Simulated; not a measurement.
Some atoms of an NVE trajectory of MoS2 (2H layers), cell Mo32S64, with the crystal as the starting point [in the run: it stayed crystalline; mean temperature 1313 K (target 1250 K); density 4.90 g/cm³, volume +2 % from the start crystal's; under uneven stress (diagonal components 0.9 GPa apart)]; time step 2.0 fs, velocity Verlet. The numbers are results of PBE + D3(BJ) (plane waves, PAW), not measurements. On the run's last frame a denser k-mesh moved the forces by 0.039 eV/Å rms, the static pressure by -0.31 GPa and the free energy by -12 meV/atom, which is about how far such values are converged.

```
atom  mass (u)                 x y z (Å)                      v (Å/fs)                F (eV/Å)
----  --------  ------------------------  ----------------------------  ----------------------
S8      32.060  -0.05008 3.53303 1.42208   -0.001282 0.000803 0.010950   -0.1062 1.2032 0.9696
Mo59    95.950   6.43041 3.66146 9.16535   -0.008046 0.001378 0.003276   -2.2513 2.1257 2.4357
S68     32.060   6.07415 9.32543 1.54267   -0.002554 0.008739 0.007186  1.7722 -0.0401 -0.9361
Mo81    95.950  10.83035 0.84978 9.46113   -0.000927 0.006263 0.000353  2.8535 -0.0034 -0.3831
S85     32.060  10.86941 6.55278 4.66678  -0.000522 -0.012467 0.004723  1.0639 -0.4385 -1.5710
S89     32.060   9.43579 9.32967 4.28594    0.006317 0.006773 0.004843   -0.5967 0.3969 1.5180
```

**Question.** Give their positions one step later.

**Answer.** x' = x + vΔt + FΔt²/(2m), with 1 eV/(Å·u) = 0.0096485 Å/fs².
```json
[
 {"atom": "S8", "x' y' z' (Å)": "-0.05270 3.53536 1.44456"},
 {"atom": "Mo59", "x' y' z' (Å)": "6.41386 3.66464 9.17240"},
 {"atom": "S68", "x' y' z' (Å)": "6.07011 9.34288 1.55647"},
 {"atom": "Mo81", "x' y' z' (Å)": "10.82907 0.86230 9.46176"},
 {"atom": "S85", "x' y' z' (Å)": "10.86901 6.52758 4.67528"},
 {"atom": "S89", "x' y' z' (Å)": "9.44806 9.34345 4.29654"}
]
```
